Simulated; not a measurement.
## Mg2Ge, element substitutions

Start from Mg$_{2}$Ge in the anti-fluorite structure (space group Fm-3m, No. 225).

```
Mg2Ge
1.0
    0.00000     3.21062     3.21062
    3.21062     0.00000     3.21062
    3.21062     3.21062     0.00000
Ge Mg
1 2
Direct
  0.00000   0.00000   0.00000
  0.25000   0.25000   0.25000
  0.75000   0.75000   0.75000
```

Each row replaces one element on all its sites; cell and atoms are relaxed.

Method: PBE/PAW, scalar-relativistic without spin-orbit coupling.

```tsv
variant	band gap	shortest interatomic distance
base	0.17 eV	2.780 Å
Ge → Sn	zero	2.952 Å
Ge → As	zero	2.818 Å
Ge → C	[?]	[?]
```

**Question.** What belongs in the blanks?

**Answer.** 
- Ge → C, band gap: 0.74 eV
- Ge → C, shortest interatomic distance: 2.364 Å

No phonon test of stability was made. As relaxed here, Mg2As is a hypothetical phase. Anti-fluorite Mg2C has been made under high pressure. All final runs are without spin polarisation. An odd electron count without spin: Mg2As. The small gap of Mg2Ge and the zero gap of Mg2Sn can change with the level of theory: Mg2Sn is a narrow-gap semiconductor in experiment.
